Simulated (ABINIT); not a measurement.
**Input and output of a self-consistent single point for CsBa₃ (Fm-3m, 4 atoms in the cell) (ABINIT)**

Method: PBEsol, norm-conserving pseudopotentials (PseudoDojo nc-sr-04 PBEsol standard) (plane waves; ABINIT).

This input was run:

```
# CsBa3, PseudoDojo nc-sr-04 PBEsol standard
pp_dirpath "./"
pseudos "Cs.upf, Ba.upf"
acell 13.9537604944 13.9537604944 13.9537604944
rprim
        -0.0000000000    0.7071067812    0.7071067812
         0.7071067812   -0.0000000000    0.7071067812
         0.7071067812    0.7071067812   -0.0000000000
natom 4
ntypat 2
znucl 55 56
typat 1 2 2 2
xcart
         0.0000000000    0.0000000000    0.0000000000
         2.6106425000    2.6106425000    2.6106425000
         7.8319275000    7.8319275000    7.8319275000
         5.2212850000    5.2212850000    5.2212850000
      Angstrom
ecut 28
occopt 3
tsmear 0.00183747
nband 27
kptopt 1
ngkpt 3 3 3
nshiftk 1
shiftk 0.5 0.5 0.5
chksymbreak 0
nstep 80
toldfe 1.0e-09
prtwf 0
prtden 0
enunit 2
```

Log, with long lists cut:

```
 Symmetries : space group Fm -3 m (#225); Bravais cF (face-center cubic)

 -outvars: echo values of preprocessed input variables --------
            acell      1.3953760494E+01  1.3953760494E+01  1.3953760494E+01 Bohr
      chksymbreak           0
             ecut      2.80000000E+01 Hartree
           enunit           2
              ixc     -116133
         kptrlatt        3    0    0      0    3    0      0    0    3
          kptrlen      4.18612815E+01
            natom           4
            nband          27
            ngfft          72      72      72
             nkpt           6
            nstep          80
             nsym          48
           ntypat           2
           occopt           3
            rprim     -0.0000000000E+00  7.0710678120E-01  7.0710678120E-01
                       7.0710678120E-01 -0.0000000000E+00  7.0710678120E-01
                       7.0710678120E-01  7.0710678120E-01 -0.0000000000E+00
           shiftk      5.00000000E-01  5.00000000E-01  5.00000000E-01
          spgroup         225
           toldfe      1.00000000E-09 Hartree
           tsmear      1.83747000E-03 Hartree
            typat      1  2  2  2
             xred      0.0000000000E+00  0.0000000000E+00  0.0000000000E+00
                       2.5000000000E-01  2.5000000000E-01  2.5000000000E-01
                       7.5000000000E-01  7.5000000000E-01  7.5000000000E-01
                       5.0000000000E-01  5.0000000000E-01  5.0000000000E-01
            znucl       55.00000   56.00000

== DATASET  1 ==================================================================

 Real(R)+Recip(G) space primitive vectors, cartesian coordinates (Bohr,Bohr^-1):
 R(1)=  0.0000000  9.8667987  9.8667987  G(1)= -0.0506750  0.0506750  0.0506750
 R(2)=  9.8667987  0.0000000  9.8667987  G(2)=  0.0506750 -0.0506750  0.0506750
 R(3)=  9.8667987  9.8667987  0.0000000  G(3)=  0.0506750  0.0506750 -0.0506750
 Unit cell volume ucvol=  1.9211390E+03 bohr^3
 Angles (23,13,12)=  6.00000000E+01  6.00000000E+01  6.00000000E+01 degrees

 getcut: wavevector=  0.0000  0.0000  0.0000  ngfft=  72  72  72
         ecut(hartree)=     28.000   => boxcut(ratio)=   2.16619

12 -116133 3 -1 2384                          pspcod,pspxc,lmax,lloc,mmax
     nproj     2     2     2     2

12 -116133 3 -1 1938                          pspcod,pspxc,lmax,lloc,mmax
     nproj     2     2     2     2

   3.50264870E+03                                ecore*ucvol(ha*bohr**3)

_setup2: Arith. and geom. avg. npw (full set) are   13592.593   13592.575

--- !BeginCycle
solver: {iscf: 7, nstep: 80, nline: 4, wfoptalg: 0, }
tolerances: {toldfe: 1.00E-09, }
...

     iter   Etot(hartree)      deltaE(h)  residm     vres2
 ETOT  1  -107.31833641420    -1.073E+02 2.196E-02 3.696E+01
 ETOT  2  -107.35404511810    -3.571E-02 5.048E-04 6.872E+00
 ETOT  3  -107.35433335830    -2.882E-04 4.880E-04 5.432E-01
 ETOT  4  -107.35436219171    -2.883E-05 1.722E-04 3.838E-02
 ETOT  5  -107.35436490461    -2.713E-06 2.008E-04 1.747E-03
 ETOT  6  -107.35436527751    -3.729E-07 6.358E-05 6.522E-05
 ETOT  7  -107.35436534244    -6.493E-08 6.557E-05 9.178E-06
 ETOT  8  -107.35436535541    -1.298E-08 1.816E-05 5.184E-06
 ETOT  9  -107.35436535844    -3.027E-09 1.813E-05 2.665E-07
 ETOT 10  -107.35436535905    -6.102E-10 4.910E-06 1.319E-07
 ETOT 11  -107.35436535918    -1.314E-10 4.875E-06 8.259E-09

 At SCF step   11, etot is converged :
  for the second time, diff in etot=  1.314E-10 < toldfe=  1.000E-09

 Cartesian components of stress tensor (hartree/bohr^3)
  sigma(1 1)=  1.51183761E-05  sigma(3 2)=  0.00000000E+00
  sigma(2 2)=  1.51183761E-05  sigma(3 1)=  0.00000000E+00
  sigma(3 3)=  1.51183761E-05  sigma(2 1)=  0.00000000E+00

 ----iterations are completed or convergence reached----

 reduced coordinates (array xred) for    4 atoms
       0.000000000000      0.000000000000      0.000000000000
       0.250000000000      0.250000000000      0.250000000000
       0.750000000000      0.750000000000      0.750000000000
       0.500000000000      0.500000000000      0.500000000000
 cartesian forces (eV/Angstrom) at end:
    1      0.00000000000000    -0.00000000000000    -0.00000000000000
    2     -0.00000000000000     0.00000000000000     0.00000000000000
    3      0.00000000000000    -0.00000000000000    -0.00000000000000
    4      0.00000000000000    -0.00000000000000    -0.00000000000000
 frms,max,avg= 7.8425638E-30 1.8500616E-29   0.000E+00  0.000E+00  0.000E+00 e/A
 length scales= 13.953760494400 13.953760494400 13.953760494400 bohr
              =  7.384012027760  7.384012027760  7.384012027760 angstroms
 Fermi (or HOMO) energy (hartree) =   0.12831   Average Vxc (hartree)=  -0.26405
 Eigenvalues (hartree) for nkpt=   6  k points:
 kpt#   1, nband= 27, wtk=  0.07407, kpt=  0.1667  0.1667  0.1667 (reduced coord)
  -0.94714   -0.94695   -0.94162   -0.70980   -0.40170   -0.40143   -0.40143   -0.40057
  -0.40057   -0.40007   -0.39405   -0.39381   -0.39381   -0.22657   -0.22650   -0.22650
   0.04263    0.12266    0.12266    0.14052    0.14158    0.14934    0.14934    0.15166
   0.15166    0.19613    0.19615
      occupation numbers for kpt#   1
   2.00000    2.00000    2.00000    2.00000    2.00000    2.00000    2.00000    2.00000
   2.00000    2.00000    2.00000    2.00000    2.00000    2.00000    2.00000    2.00000
   2.00000    1.91147    1.91147    0.00259    0.00146    0.00002    0.00002    0.00001
   0.00001    0.00000    0.00000
 prteigrs : prtvol=0 or 1, do not print more k-points.

 Fermi (or HOMO) energy (eV) =   3.49136   Average Vxc (eV)=  -7.18505
 Eigenvalues (   eV  ) for nkpt=   6  k points:
 kpt#   1, nband= 27, wtk=  0.07407, kpt=  0.1667  0.1667  0.1667 (reduced coord)
 -25.77300  -25.76780  -25.62276  -19.31466  -10.93080  -10.92355  -10.92355  -10.90007
 -10.90007  -10.88635  -10.72277  -10.71598  -10.71598   -6.16539   -6.16329   -6.16329
   1.16009    3.33775    3.33775    3.82375    3.85254    4.06370    4.06370    4.12686
   4.12686    5.33694    5.33743
 prteigrs : prtvol=0 or 1, do not print more k-points.

--- !EnergyTerms
comment             : Components of total free energy in Hartree
kinetic             :  2.44668544872682E+01
hartree             :  1.77587688668470E+01
xc                  : -2.62046674557842E+01
Ewald energy        : -7.01950646984505E+01
psp_core            :  1.82321458413785E+00
local_psp           : -7.01116853188367E+01
non_local_psp       :  1.51104825546581E+01
internal            : -1.07352096980160E+02
'-kT*entropy'       : -2.26837902151775E-03
total_energy        : -1.07354365359182E+02
total_energy_eV     : -2.92126084483538E+03
band_energy         : -1.49041053030791E+01
...

-Cartesian components of stress tensor (GPa)         [Pressure= -4.4480E-01 GPa]
- sigma(1 1)=  4.44797906E-01  sigma(3 2)=  0.00000000E+00
- sigma(2 2)=  4.44797906E-01  sigma(3 1)=  0.00000000E+00
- sigma(3 3)=  4.44797906E-01  sigma(2 1)=  0.00000000E+00

 Calculation completed.
```

The run converged in 11 iterations.

The starting cell comes from a database of computed structures (which also holds hypothetical and non-ambient phases and stackings), without a prior relaxation at this level.

Cost on one core of a shared machine: roughly 2 min.
